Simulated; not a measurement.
SiS2 (I-42d, No. 122, 6 atoms in the cell; start mp-7583; a measured phase of this formula has another space group), treated with LDA (PAW).

Numerical settings: plane-wave cutoff 500 eV, 10×10×10 k mesh, gaussian smearing 0.02 eV, scalar-relativistic PAW data made under PBE.

Cell (relaxed at this level):

```cif
data_S4Si2
_chemical_formula_sum 'Si2 S4'
_space_group_name_H-M_alt 'P 1'
_space_group_IT_number 1
_cell_length_a 5.74331
_cell_length_b 5.74331
_cell_length_c 5.74331
_cell_angle_alpha 124.222
_cell_angle_beta 124.222
_cell_angle_gamma 82.830
loop_
_space_group_symop_operation_xyz
  'x, y, z'
loop_
_atom_site_label
_atom_site_type_symbol
_atom_site_fract_x
_atom_site_fract_y
_atom_site_fract_z
_atom_site_occupancy
Si1 Si 0.75000 0.25000 0.50000 1
Si2 Si 0.00000 0.00000 0.00000 1
S1 S 0.10800 0.12500 0.48300 1
S2 S 0.87500 0.35800 0.98300 1
S3 S 0.64200 0.62500 0.51700 1
S4 S 0.37500 0.89200 0.01700 1
```

What does this level give for the band gap?


* **band gap**: 2.63 eV (on the SCF k mesh)

Note: the relaxation could not lower the start's symmetry, so the cell can be a saddle point above a distorted one.

Cost on a shared machine: roughly 5 core-minutes.

A start named mp-… is a Materials Project structure, which need not be a measured phase.

The program is a first-principles code.
